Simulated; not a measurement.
## GaN with two functionals, Ga → Ge

Consider GaN in the wurtzite structure (space group P6_3mc, No. 186; a = 3.2184 Å, c = 5.2432 Å).

(Cell as relaxed with PBE.)

Levels (PAW): PBE (420 eV, no spin-orbit coupling); r2SCAN (500 eV, no spin-orbit coupling).

Each level relaxes its own structure.

| base | PBE | r2SCAN |
|---|---|---|
| volume per atom | 11.76 Å³ | 11.37 Å³ |
| lattice parameter a | 3.218 Å | 3.183 Å |
| band gap | 1.71 eV | 2.35 eV |

Perturbation: Ge takes the place of Ga on all its sites; the structure is relaxed again.

| quantity | PBE | r2SCAN |
|---|---|---|
| volume per atom | 13.79 Å³ | 13.48 Å³ |
| band gap | zero | zero |
| c/a ratio | 2.128 | 2.181 |

PBE's volume per atom lies 0.31 Å³ above r2SCAN's (2.3 %); PBE's c/a ratio lies 0.053 below r2SCAN's; the two agree on the band gap. Neither level is exact; r2SCAN is the comparison here, not a measurement.

No phonon test of stability was made. As relaxed here, GeN is a hypothetical phase, not in the database extracts checked. The final runs are not spin-polarised. GeN changed shape or symmetry markedly on relaxing and may have left the parent's structure type.
